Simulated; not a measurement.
**By hand: formation energy of the neutral Ni_Ge in Ge (diamond, Fd-3m)**

Subject: the formation energy of the neutral Ni_Ge in Ge (diamond, Fd-3m). Reaction: 63 Ge (diamond) + Ni (fcc) → cell A.

A: a supercell of 64 sites of Ge (diamond, Fd-3m) with Ni on a Ge site (4 Ge at 2.32 Å); spin state with PBE: no moments.

Ni (fcc, Fm-3m), 1 atom in the cell; spin state with PBE: net moment 0.6 μB a cell.

Setting: static, neutral cells (PAW) whose structures rest at the PBE level. The program runs with its default PAW set. Other levels take these structures. The lattices are those relaxed with PBE, so at other levels the solids can be strained, which adds to the spread. Larger cells are relaxed from a start prepared with the learned potential CHGNet till forces fall under 0.03 eV/Å, which some starts already meet. A dispersion term (D3(BJ), or D4 for r2SCAN) was computed beside these levels and is taken off wherever the name lacks it. Spin states are those reached from the starting moments, not proven ground states. Mesh and cell size may move defect energies by 0.1 eV or more. Cell A has symmetry P-43m within 0.02 Å and got no random move, so less symmetric positions, which may lie lower, weren't tried.

Total energies of the cells in eV, at zero smearing width. They compare only within one column; the weights balance every element.

```tsv
cell	atoms	weight	PBE	r2SCAN+D4
A: Ge:Ni_Ge	64	+1	-276422.56222	-276933.02315
Ge (diamond)	64	−63/64	-274878.59808	-275391.88871
Ni (fcc)	1	−1	-5839.72159	-5845.43674
```

PBE: (-276422.56222) − 63/64 × (-274878.59808) − (-5839.72159) = 0.779 eV.

r2SCAN+D4: (-276933.02315) − 63/64 × (-275391.88871) − (-5845.43674) = 1.304 eV.

What follows from the PBE value: With the reservoirs of the reaction as written, and without entropy terms or charged states, the share of sites that hold the defect in equilibrium is exp(−0.78 eV/k_BT) = 1.2×10^-4 at 1000 K.
